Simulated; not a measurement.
GaAgS₂ in the chalcopyrite structure (space group I-42d, No. 122)

```cif
data_Ag4Ga4S8
_chemical_formula_sum 'Ag4 Ga4 S8'
_space_group_name_H-M_alt 'I-42d'
_space_group_IT_number 122
_space_group_name_Hall 'I -4 2bw'
_cell_length_a 5.65130
_cell_length_b 5.65130
_cell_length_c 10.49879
_cell_angle_alpha 90.000
_cell_angle_beta 90.000
_cell_angle_gamma 90.000
loop_
_atom_site_label
_atom_site_type_symbol
_atom_site_symmetry_multiplicity
_atom_site_Wyckoff_symbol
_atom_site_fract_x
_atom_site_fract_y
_atom_site_fract_z
_atom_site_occupancy
Ag1 Ag 4 a 0.00000 0.00000 0.00000 1
Ga1 Ga 4 b 0.00000 0.00000 0.50000 1
S1 S 8 d 0.25000 0.21827 0.37500 1
```
(The calculation used a cell of 8 atoms; values per cell refer to that cell.)

All numbers come from PBEsol/PAW, spin-orbit coupling left out. Settings: 8×8×8 k-points, 0.05 eV Fermi–Dirac smearing.

| Property | Result |
|---|---|
| Volume per atom | 20.96 Å³ |
| Density | 4.79 g/cm³ |
| Band gap | 0.93 eV, direct at Γ |
| Electron mass | 0.12 mₑ along c, 0.14 mₑ across |
| Hole mass | 0.14 mₑ along c, 1.1 mₑ across |
| Total energy | -3259.328 eV/atom (σ→0; compares only within this code and set-up) |

Effective masses come from finite differences of ±0.01 Å⁻¹. No phonon test of stability was made.
